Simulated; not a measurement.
The starting structures come from a database of crystals and need not be the phases stable at ambient conditions.

# Evanescent states of NbO₂ (I4_1/a, not sure to be the ambient phase, 24 atoms a cell, 12.0 Å³ an atom, -9 GPa at this level) along the normal of (101)

Level of theory: PBEsol (plane waves, PAW).

The gap is the functional's own, uncorrected, and κ follows it; spin-orbit coupling is left out. Mid-gap values are interpolated between the computed energies.

Energies count from the valence-band top; κ is the least over a 4×4 mesh across the current.

| E (eV) | κ (1/Å) | where |
|---|---|---|
| 0.03 | 0.080 | off Γ |
| 0.07 | 0.125 | off Γ |
| 0.12 | 0.105 | Γ |
| 0.17 | 0.050 | Γ |

### Question
How thick must the barrier be to attenuate the transmission by 10^6 when the electrodes' Fermi level lies at 0.17 eV, and what attenuation does that film give at 0.12 eV?

### Answer
d = 6 ln 10 / (2 × 0.050) = 138.2 Å. At 0.12 eV it gives 6 × 0.105/0.050 = 12.6 decades.
